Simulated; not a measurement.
KNbO3: pressure series

Take KNbO3 (space group P4mm, No. 99; a = 3.975 Å, c = 4.110 Å) as the base.

Cell and atoms are relaxed at each pressure.

Computed with r2SCAN/PAW, scalar-relativistic without spin-orbit coupling, earlier PAW set.

Candidates:
(a) pressure 0.9 GPa
(b) pressure −2 GPa
(c) pressure −1 GPa

Before the change:

* **c/a ratio**: 1.034

Order them by c/a ratio, highest first.

(b) pressure −2 GPa (1.049), (c) pressure −1 GPa (1.040), (a) pressure 0.9 GPa (1.030)

Load acts through the strain it causes; cell and atoms are relaxed under it. Whether these cells are dynamically stable was not tested. This is not the structure that KNbO3 has at room temperature and ambient pressure.
